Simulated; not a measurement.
Cubic perovskite LaAlO₃ (cubic high-temperature phase), treated with PBE (plane waves, PAW).

Run with plane-wave cutoff 520 eV, 10×10×10 k mesh, Fermi–Dirac smearing 0.01 eV, scalar-relativistic PAW data made under PBE.

A third-order Birch–Murnaghan fit to the energies gives V0 = 11.083 Å³/atom, B0 = 192 GPa, B′ = 4.2.

```json
[
 {"V (Å³/atom)": "10.418", "P (GPa)": "13.55"},
 {"V (Å³/atom)": "10.639", "P (GPa)": "…"},
 {"V (Å³/atom)": "10.861", "P (GPa)": "4.05"},
 {"V (Å³/atom)": "11.083", "P (GPa)": "0.00"},
 {"V (Å³/atom)": "11.304", "P (GPa)": "-3.64"},
 {"V (Å³/atom)": "11.526", "P (GPa)": "…"},
 {"V (Å³/atom)": "11.748", "P (GPa)": "-9.88"}
]
```

Question: Estimate the withheld pressures from this fit; the answers are the runs' own values.

Answer: 
- 10.639, P (GPa): 8.55
- 11.526, P (GPa): -6.93

The formula P = (3/2) B0 (x^(7/3) − x^(5/3)) [1 + (3/4)(B′ − 4)(x^(2/3) − 1)] with x = V0/V meets the computed pressures within 0.03 GPa when these rounded values are put in.

Measured, for comparison: bulk modulus 215 ± 4 GPa (room temperature, no zero-point or thermal correction, cubic phase above 14 GPa, extrapolated to zero pressure; as tabulated in Guennou et al. (2011), arXiv:1105.1276). Computed less measured: bulk modulus -11 %.

Note: the relaxation could not lower the start's symmetry, so the cell can be a saddle point above a distorted one.

Spin–orbit coupling is not included.

The computed numbers hold no vibrational or temperature effects.

The program is a first-principles code.
